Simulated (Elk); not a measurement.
Elk run on ZnS (zinc blende with one atom displaced, hence R3m; 2 atoms in the cell): self-consistent single point.

Computed with PBE, all-electron FP-LAPW, Elk's shipped species files, APW+lo basis with extra local orbitals (Elk).

The change in words: lattice scaled by 0.98; ngridk: 4 4 4 → 5 5 5. Reference geometry:
```yaml
crystal:
  lattice:
    - [0.00000, 2.71853, 2.71853]
    - [2.71853, 0.00000, 2.71853]
    - [2.71853, 2.71853, 0.00000]
  atoms:
    - { symbol: Zn, position: [0.00531, 0.00531, 0.00531] }
    - { symbol: S, position: [0.25000, 0.25000, 0.25000] }
```

Reference input (self-consistent single point, DFT, PBE, all-electron FP-LAPW, Elk's shipped species files, APW+lo basis with extra local orbitals): xctype = 20; rgkmax = 7.5; swidth = 0.000734986 Ha; ngridk = 4 4 4; gmaxvr = 16 1/bohr; nxlo = 2; lorbcnd = true; rmtscf = 0.89; lmaxi = 3; maxscl = 100. This run's input differs from it in these lines:

```diff
@@ -34,5 +34,5 @@
 avec
-    0.0000000000    2.7185250000    2.7185250000
-    2.7185250000    0.0000000000    2.7185250000
-    2.7185250000    2.7185250000    0.0000000000
+    0.0000000000    2.6641540000    2.6641540000
+    2.6641540000    0.0000000000    2.6641540000
+    2.6641540000    2.6641540000    0.0000000000
 
@@ -48,3 +48,3 @@
 ngridk
-  4 4 4
+  5 5 5
```

The program printed (abridged):

```
│ Self-consistent loop started │
│ Loop number : 1 │
 total energy                :     -2196.14721075
│ Loop number : 2 │
 total energy                :     -2196.26120037
RMS change in Kohn-Sham potential (target) :   0.3381842583     (  0.1000000000E-05)
Absolute change in total energy (target)   :   0.1139896186     (  0.1000000000E-03)
│ Loop number : 3 │
 total energy                :     -2196.06634435
RMS change in Kohn-Sham potential (target) :   0.3307804678     (  0.1000000000E-05)
Absolute change in total energy (target)   :   0.1663586173     (  0.1000000000E-03)
│ Loop number : 4 │
   [... lines left out ...]
Absolute change in total energy (target)   :   0.5162417792E-03 (  0.1000000000E-03)
│ Loop number : 13 │
 total energy                :     -2195.48050745
RMS change in Kohn-Sham potential (target) :   0.7204148101E-06 (  0.1000000000E-05)
Absolute change in total energy (target)   :   0.1787467213E-03 (  0.1000000000E-03)
│ Loop number : 14 │
 total energy                :     -2195.48048130
RMS change in Kohn-Sham potential (target) :   0.1824588628E-06 (  0.1000000000E-05)
Absolute change in total energy (target)   :   0.7083472019E-04 (  0.1000000000E-03)
Convergence targets achieved

│ Loop number : 15 │

Energies :
 Fermi                       :     0.174489120568
 total energy                :     -2195.48047665

Density of states at Fermi energy :   0.1357640113E-06
 (states/Hartree/unit cell)

Estimated indirect band gap :   0.8068075425E-01
 from k-point      1 to k-point      1
Estimated direct band gap   :   0.8068075425E-01
 at k-point      1

Charges :
 core                        :    22.00000000
 valence                     :    24.00000000
 interstitial                :    3.738723528
 muffin-tins (core leakage)
  species :    1 (Zn)
   atom    1                 :    28.45755564     (  0.3959389404E-03)
  species :    2 (S)
   atom    1                 :    13.80372083     (  0.3485866246E-03)
 total in muffin-tins        :    42.26127647
 total calculated charge     :    45.98935624
 total charge                :    46.00000000
 error                       :   0.1064376150E-01

│ Self-consistent loop stopped │
```

The run converged in 15 iterations. The count includes the last loop, which Elk runs after its targets are met. Against the reference run the free energy goes up by 4.6 meV/atom and the gap on the mesh goes from 1.918 to 2.195 eV. The lattice and the k-mesh change together, and on meshes this coarse the mesh can shift the energy by as much as that, so the energy difference isn't the cost of compression alone.

The starting cell has typed, rounded lattice constants, without a prior relaxation at this level. Its lattice was rescaled by up to half a per cent. One atom was moved a little off its site on purpose. For this run, on top of that: lattice scaled by 0.98. Values depend on the basis (sphere radii, cutoffs, local orbitals), which need not be converged.
